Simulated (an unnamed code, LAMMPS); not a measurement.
Amorphous Si, 512 atoms, melt quenched at 1 K/ps, density 0.99 of the crystal's. Cell 21.95 × 21.95 × 21.95 Å, Si512, 512 atoms. Prepared with LAMMPS with Stillinger-Weber potential (Si.sw): melt at 3000 K, cooled from 1800 to 500 K at 1 K/ps at fixed volume, minimised. 

Basis: localised support functions (accuracy medium) on a full density matrix. k-points: zone centre alone; occupations: Fermi-Dirac, 0.030 eV; spin polarisation not allowed. No spin-orbit coupling.

The relaxation was stopped after a set number of steps, with force components up to 0.435 eV/Å left.

### Question
Predict the energy, gap and bonding from PBE, support functions at accuracy medium on the grid of 420 eV (unnamed code).

### Answer

- energy over the perfect crystal(s), per atom = 0.215 eV/atom
- electronic character of the cell = no gap resolved at this smearing
- coordination (neighbours within 2.826 Å) = 1.0 % 3-fold, 92.2 % 4-fold, 6.8 % 5-fold
- Si-Si bonds, mean ± spread = 2.406 ± 0.070 Å
- bond angles, mean ± spread = 108.4° ± 13.9°
- pressure = -1.49 GPa
